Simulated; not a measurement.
# Defect calculation: Sb interstitial in hexagonal Ge2Sb2Te5 (Kooi stacking)

Level of theory: PBE-D3(BJ), PAW (plane waves to 420 eV). Cell and caveats: 81-site cell; 2×2×2 Γ-centred k-points; start: void with 1Ge3Sb4Te nearest; no spin–orbit coupling; the host's gap is only 0.11 eV at this level (12×12×2 k-points); energies good to tenths of an eV; relaxed from one start, so a lower configuration may exist.

Neighbours after relaxation, in Å: of the Sb atom: Ge 2.70, Te 2.90, Te 2.90, Te 2.90, Sb 3.19, Sb 3.19, Sb 3.19.

The name describes the start; the neighbours show where the atoms ended.

```tsv
charge	moment (μB)	largest move off a lattice site (Å)
0†	quenched	0.83
```

† Not settled in this cell, so no level is given: charge 0: a level filled in part.

Starting moments that weren't kept: charge 0 began with 1 μB and ended with 0.0.
